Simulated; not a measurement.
**(Al,Ga)As: Al₇GaAs₈**

A 16-atom cell of (Al,Ga)As started in the zinc blende structure, site fractions Al 0.875, Ga 0.125, short-range order -0.14 among the nearest mixed sites of the first mixed sublattice (0 is random, a negative value favours unlike neighbours), space group P1 at the end.

The mixing enthalpy is taken against the end members in the zinc blende type, relaxed in the same cell and mesh.

Levels used, each named beside its values: PBE (plane waves to 420 eV, PAW); PBE with spin-orbit coupling (plane waves to 420 eV, PAW). Geometries and values that name no level are of the first. Values not marked SOC have no spin–orbit coupling; PBE gaps are too small against experiment. Its k-point mesh 4×4×4, Fermi–Dirac width 0.01 eV.

The volume per atom is 23.52 Å³ and the Al–As bonds (within 1.22 times the sum of covalent radii) comes out as 2.480 Å on average, from 2.478 to 2.484 (28). The As–Ga bonds (within 1.22 times the sum of covalent radii) is 2.489 Å on average, from 2.488 to 2.491 (4) and the mixing enthalpy per site of the mixed sublattice is 3 meV. The departure of the mean lattice parameter from Vegard's line is under 0.15 %, inside the noise of the relaxations, the PBE gap over the mesh and listed points off it is 1.15 eV and the PBE+SOC gap over the mesh and listed points off it comes out as 1.05 eV.

```yaml
crystal:
  lattice:
    - [0.00334, 5.73076, 5.73122]
    - [5.73269, 0.00135, 5.73321]
    - [5.73159, 5.73166, 0.00244]
  atoms:
    - { symbol: Al, position: [0.00003, 0.00051, 0.99945] }
    - { symbol: Al, position: [0.00000, 0.99996, 0.49974] }
    - { symbol: Al, position: [0.00026, 0.49993, 0.00042] }
    - { symbol: Ga, position: [0.00049, 0.49994, 0.49994] }
    - { symbol: Al, position: [0.49973, 0.99984, 0.99983] }
    - { symbol: Al, position: [0.50062, 0.00026, 0.49937] }
    - { symbol: Al, position: [0.50089, 0.49967, 0.00021] }
    - { symbol: Al, position: [0.50021, 0.50022, 0.49998] }
    - { symbol: As, position: [0.12465, 0.12511, 0.12500] }
    - { symbol: As, position: [0.12581, 0.12390, 0.62489] }
    - { symbol: As, position: [0.12603, 0.62557, 0.12371] }
    - { symbol: As, position: [0.12554, 0.62547, 0.62568] }
    - { symbol: As, position: [0.62517, 0.12492, 0.12449] }
    - { symbol: As, position: [0.62515, 0.12528, 0.62464] }
    - { symbol: As, position: [0.62538, 0.62487, 0.12523] }
    - { symbol: As, position: [0.62429, 0.62549, 0.62546] }
```
